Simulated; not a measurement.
The reference is WSi$_{2}$ (space group I4/mmm, No. 139; a = 3.2292 Å, c = 7.8702 Å; relaxed with 0.1 eV smearing). Axes: x, y, z lie along a, b, c of the conventional cell.

(Cell as relaxed with PBE.)

Levels (PAW, earlier PAW set): PBE (420 eV, spin-orbit coupling left out); PBEsol (420 eV, no SOC).

Each level relaxes its own structure.

| base | PBE | PBEsol |
|---|---|---|
| volume per atom | 13.68 Å³ | 13.37 Å³ |
| lattice parameter a | 3.229 Å | 3.203 Å |
| band gap | zero | zero |

One thing is altered: the symmetric strain tensor [0.0117 -0.0159 -0.0054; -0.0159 0.0144 -0.0031; -0.0054 -0.0031 -0.0272], atoms relaxed at fixed cell.

| quantity | PBE | PBEsol |
|---|---|---|
| stress (xx, yy, zz, yz, xz, xy; compression positive) | (-3.5, -4.3, 13.5, 1.3, 2.2, 6.1) GPa | (-3.7, -4.5, 14.3, 1.4, 2.3, 6.6) GPa |
| energy relative to the base (free energy F) | +29 meV/atom | +30 meV/atom |
| shortest interatomic distance | 2.534 Å | 2.518 Å |

PBE's energy relative to the base lies 1.1 meV/atom below PBEsol's; PBE's shortest interatomic distance lies 0.016 Å above PBEsol's (0.6 %). Neither level is exact; PBEsol is the comparison here, not a measurement.

Whether these cells are dynamically stable was not tested. The final runs are not spin-polarised.
